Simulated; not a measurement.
InP under load (space group R3m), the program with PBEsol with spin-orbit coupling, rigid bands. Condition of this run: uniaxial stress along [111] of 2 GPa (compression positive) (the target of the relaxation). Band gap 0.51 eV, N_c = 3.35e17 cm⁻³ and N_v = 8.61e18 cm⁻³ at 300 K, conductivity masses of 0.0600 mₑ (electrons) and 0.316 mₑ (holes), both along a cubic axis; under this stress holes are much lighter along [111] than across it. Take k_BT = 0.02585 eV.

Question: What thermal injection velocity √(2k_BT/πm) limits a ballistic channel along a cubic axis?

Answer: 2.20e7 cm/s for electrons and 9.57e6 cm/s for holes, a ratio of √(m_h/m_e) = 2.29, for dilute carriers.

Question: Find the intrinsic carrier density and the intrinsic Fermi level.

Answer: n_i = √(N_c N_v) exp(−E_g/2k_BT) = 1.70e18 × exp(−9.86) = 8.8e13 cm⁻³. The level lies (k_BT/2) ln(N_v/N_c) = 42 meV from mid-gap (positive towards the conduction band). Each 0.1 eV added to the gap lowers n_i by a factor of 6.9.

Rigid bands with the computed gap, which PBEsol puts far below the measured one, so that the real n_i is lower by orders of magnitude; masses take one relaxation time for all states.
